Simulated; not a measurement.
The parent structure is Rb in the bcc (W type) structure (space group Im-3m, No. 229; relaxed with 0.1 eV smearing).

```
CELL_PARAMETERS angstrom
     -2.78564     2.78564     2.78564
      2.78564    -2.78564     2.78564
      2.78564     2.78564    -2.78564
ATOMIC_POSITIONS crystal
  Rb 0.00000 0.00000 0.00000
```

Cartesian axes are those of the cell as printed.

Calculations: PBEsol (PAW, no spin-orbit coupling).

Modification: uniaxial strain ε_zz = +0.50 %, all other strain components held at zero, atoms relaxed at fixed cell.

**Question.** How does this affect the stress?

**Answer.** The stress (xx, yy, zz, yz, xz, xy; compression positive) is (-0.013, -0.013, -0.015, 0.000, 0.000, 0.000) GPa.

**Question.** What happens to the energy relative to the base?

**Answer.** The energy is nearly the same.

No phonon test of stability was made. All final runs are without spin polarisation.
